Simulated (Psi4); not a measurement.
Psi4 1.11, M06-2X/def2-svpd: Cr(O)2(OH)(Me) ([CH3][Cr](=[O])(=[O])[OH]), 9 atoms. The geometry is a generated start, not checked to be a minimum at this level. M06-2X was made for main-group chemistry and isn't recommended for transition metals; the runs here test only the grid.

```yaml
task: gradient
method: m06-2x
basis: def2-svpd
memory: 7 GB
scf_type: df (default)
guess: auto, which took SAD (default)
diis_max_vecs: 10 (default)
scf_initial_accelerator: adiis (default)
e_convergence: 1e-08 (default)
d_convergence: 1e-08 (default)
basis functions (reference run): 155
grid points (reference run): 1653525
```

```xyz
9

Cr     0.8789    -0.3150    -0.3239
O      1.8623     0.6948     0.3109
O      0.9689    -1.7507     0.2402
O      0.2192    -0.0298    -1.8059
H     -0.0971     0.1476    -2.6936
C     -0.7444     0.2412     0.9069
H     -0.7505     1.3236     1.0386
H     -0.6568    -0.2324     1.8843
H     -1.6804    -0.0793     0.4423
```
Charge 0, spin multiplicity 1.

Yardstick: the run with dft_radial_points = 200, dft_spherical_points = 974, dft_pruning_scheme = none (default), which is not proven converged either. Single runs; times are not shown.

Settings tried, all else as in the reference:
- dft_radial_points = 99, dft_spherical_points = 590, dft_pruning_scheme = treutler
- dft_radial_points = 99, dft_spherical_points = 590
- dft_radial_points = 150, dft_spherical_points = 770
- dft_radial_points = 99, dft_spherical_points = 590, dft_pruning_scheme = robust
- dft_radial_points = 75 (default), dft_spherical_points = 302 (default)
- dft_radial_points = 25, dft_spherical_points = 50
- dft_radial_points = 75 (default), dft_spherical_points = 434
- dft_radial_points = 35, dft_spherical_points = 110
- dft_radial_points = 75 (default), dft_spherical_points = 302 (default), dft_pruning_scheme = treutler
- dft_radial_points = 75 (default), dft_spherical_points = 302 (default), dft_pruning_scheme = robust

Q: Sort the settings: which keep to the reference within 10 meV/atom in energy, 100 meV/Å in forces (largest component), and which don't?

A: Within it: dft_radial_points = 150, dft_spherical_points = 770; dft_radial_points = 99, dft_spherical_points = 590; dft_radial_points = 99, dft_spherical_points = 590, dft_pruning_scheme = robust. Outside: dft_radial_points = 75 (default), dft_spherical_points = 434; dft_radial_points = 75 (default), dft_spherical_points = 302 (default); dft_radial_points = 75 (default), dft_spherical_points = 302 (default), dft_pruning_scheme = robust; dft_radial_points = 99, dft_spherical_points = 590, dft_pruning_scheme = treutler; dft_radial_points = 75 (default), dft_spherical_points = 302 (default), dft_pruning_scheme = treutler; dft_radial_points = 35, dft_spherical_points = 110; dft_radial_points = 25, dft_spherical_points = 50.

```json
[
 {"setting": "the reference", "grid points": "1653525", "energy against the reference": "—", "difference in forces (largest component)": "—"},
 {"setting": "dft_radial_points = 150, dft_spherical_points = 770", "grid points": "985361", "energy against the reference": "+0.0025 meV/atom", "difference in forces (largest component)": "1.9 meV/Å"},
 {"setting": "dft_radial_points = 99, dft_spherical_points = 590", "grid points": "500721", "energy against the reference": "−0.19 meV/atom", "difference in forces (largest component)": "13 meV/Å"},
 {"setting": "dft_radial_points = 99, dft_spherical_points = 590, dft_pruning_scheme = robust", "grid points": "351283", "energy against the reference": "−0.075 meV/atom", "difference in forces (largest component)": "19 meV/Å"},
 {"setting": "dft_radial_points = 75 (default), dft_spherical_points = 434", "grid points": "280133", "energy against the reference": "−1.1 meV/atom", "difference in forces (largest component)": "330 meV/Å"},
 {"setting": "dft_radial_points = 75 (default), dft_spherical_points = 302 (default)", "grid points": "195085", "energy against the reference": "−0.99 meV/atom", "difference in forces (largest component)": "330 meV/Å"},
 {"setting": "dft_radial_points = 75 (default), dft_spherical_points = 302 (default), dft_pruning_scheme = robust", "grid points": "134223", "energy against the reference": "−1.0 meV/atom", "difference in forces (largest component)": "340 meV/Å"},
 {"setting": "dft_radial_points = 99, dft_spherical_points = 590, dft_pruning_scheme = treutler", "grid points": "262939", "energy against the reference": "+13 meV/atom", "difference in forces (largest component)": "400 meV/Å"},
 {"setting": "dft_radial_points = 75 (default), dft_spherical_points = 302 (default), dft_pruning_scheme = treutler", "grid points": "108087", "energy against the reference": "+12 meV/atom", "difference in forces (largest component)": "570 meV/Å"},
 {"setting": "dft_radial_points = 35, dft_spherical_points = 110", "grid points": "33696", "energy against the reference": "−130 meV/atom", "difference in forces (largest component)": "900 meV/Å"},
 {"setting": "dft_radial_points = 25, dft_spherical_points = 50", "grid points": "10969", "energy against the reference": "−80 meV/atom", "difference in forces (largest component)": "1900 meV/Å"}
]
```

Total energies are compared; such shifts often cancel in part in energy differences. The gradients leave out the derivatives of the grid weights. No test of the SCF solution's stability was run. Also tried and not ranked: dft_radial_points = 50, dft_spherical_points = 194 (possibly another state). The tolerance is a choice made for this comparison.
